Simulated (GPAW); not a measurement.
GPAW run on InP (R3m, 2 atoms in the cell): self-consistent single point.

Method of the run: LDA (Perdew-Wang 92), GPAW PAW datasets LDA (gpaw-data 1.0.1) (plane waves; GPAW).

```
InP
1.0
    0.00000     2.92619     2.92619
    2.92619     0.00000     2.92619
    2.92619     2.92619     0.00000
In P
1 1
Direct
  0.00493   0.00493   0.00493
  0.25000   0.25000   0.25000
```

Reference input (self-consistent single point, DFT LDA (Perdew-Wang 92), plane waves, GPAW PAW datasets LDA (gpaw-data 1.0.1)): mode = pw; ecut = 550 eV; xc = LDA; kpts = 5 5 5; mesh shift (steps) = 0 0 0; occupations.name = fermi-dirac; occupations.width = 0.02 eV; nbands = -4; convergence.density = 1e-05 e/electron; convergence.bands = -2; symmetry.symmorphic = false; symmetry.tolerance = 0.0005. This run's input differs from it in these lines:

```diff
@@ -14,3 +14,3 @@
             xc='LDA',
-            kpts=(5, 5, 5),
+            kpts=(6, 6, 6),
             occupations={'name': 'fermi-dirac', 'width': 0.02},
```

The program printed (abridged):

```
     iter     time        total  log10-change:
                         energy   eigst   dens
iter:   1 --:--:--   -10.259699   +0.69
iter:   2 --:--:--   -10.197120   -0.56  -1.14
iter:   3 --:--:--    -9.915421   -1.18  -1.17
iter:   4 --:--:--    -9.912243   -2.48  -1.54
iter:   5 --:--:--    -9.910251c  -2.55  -1.56
iter:   6 --:--:--    -9.899528   -3.01  -2.08
iter:   7 --:--:--    -9.900023   -4.31  -2.60
iter:   8 --:--:--    -9.899085c  -3.66  -2.52
iter:   9 --:--:--    -9.899085c  -5.11  -3.31
iter:  10 --:--:--    -9.898948c  -5.10  -3.39
iter:  11 --:--:--    -9.898941c  -5.69  -3.63
iter:  12 --:--:--    -9.898941c  -7.01  -4.08
iter:  13 --:--:--    -9.898941c  -7.65c -4.15
iter:  14 --:--:--    -9.898941c  -8.22c -4.18
iter:  15 --:--:--    -9.898941c  -7.34  -4.21
iter:  16 --:--:--    -9.898941c  -7.78c -4.86
iter:  17 --:--:--    -9.898941c  -9.04c -4.98
iter:  18 --:--:--    -9.898941c  -9.75c -5.05c
Converged after 18 iterations.

Dipole moment: (-3.467903, -3.467903, -3.467903) |e|*Ang

Energy contributions relative to reference atoms: (reference = -169106.896229)

Kinetic:        +19.479879
Potential:      -17.956248
External:        +0.000000
XC:             -11.530511
Entropy (-ST):   -0.000000
Local:           +0.107939
SIC:             +0.000000
--------------------------
Free energy:     -9.898941
Extrapolated:    -9.898941

Showing only first 2 kpts
 Kpt  Band  Eigenvalues  Occupancy
  0     7      4.14078    2.00000
  0     8      4.23713    2.00000
  0     9      6.71979    0.00000
  0    10      8.22290    0.00000

  1     7      4.67520    2.00000
  1     8      4.67520    2.00000
  1     9      5.92402    0.00000
  1    10      8.75228    0.00000

Fermi level: 5.13279

Gap: 1.249 eV
Transition (v -> c):
  (s=0, k=1, n=8, [0.08, 0.08, 0.08]) -> (s=0, k=1, n=9, [0.08, 0.08, 0.08])
No difference between direct/indirect transitions
Energy (eV): -9.898941

Forces in eV/Ang:
  0 In   -0.25198   -0.25198   -0.25198
  1 P     0.25173    0.25173    0.25173

Stress tensor:
     0.007697    -0.004455    -0.004455
    -0.004455     0.007697    -0.004455
    -0.004455    -0.004455     0.007697
Stress (GPa, Voigt): [ 1.2332  1.2332  1.2332 -0.7137 -0.7137 -0.7137]
```

The run converged in 18 iterations. GPAW prints stress with tension positive. Against the reference run the free energy drops by 20.4 meV/atom, the pressure moves little (-1.21 to -1.23 GPa), the largest force hardly changes (0.437 to 0.436 eV/Å) and the gap on the mesh goes from 0.440 to 1.249 eV.

The starting cell has typed, rounded lattice constants, without a prior relaxation at this level. Its lattice was rescaled by up to half a per cent. One atom was moved a little off its site on purpose. With kpts=(6, 6, 6) GPAW builds a mesh shifted by half a step from Γ, while (5, 5, 5) includes Γ, where that run finds both band edges. The 6×6×6 mesh misses Γ, so its 1.249 eV is the smallest gap among the sampled points and not the gap of this cell.
